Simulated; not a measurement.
## MoPt2 (Immm, No. 71): properties by level of theory

```tsv
level (code)	equilibrium volume per atom (Å³/atom)	formation enthalpy (eV/atom)
BLYP	16.21	-0.354
revPBE	15.55	-0.365
PBE-D3(BJ)	14.94	-0.388
PBE-D4	15.00	-0.395
PBEsol-D3(BJ)	14.48	-0.413
r²SCAN+rVV10	14.97	-0.394
```

Caveats: an element that serves as reference has a cell well above its measured volume (BLYP); the relaxation could not lower the start's symmetry, so the cell can be a saddle point above a distorted one (BLYP, revPBE, PBE-D3(BJ), PBE-D4, PBEsol-D3(BJ), r²SCAN+rVV10). The program's density-functional and Hartree–Fock values are scalar-relativistic unless marked +SOC, with PAW data made under PBE.

The crystal itself was run without spin with BLYP, revPBE, PBE-D3(BJ), PBE-D4, PBEsol-D3(BJ), r²SCAN+rVV10; a magnetic state was not tried in these runs.

The program is a code for electronic structure.
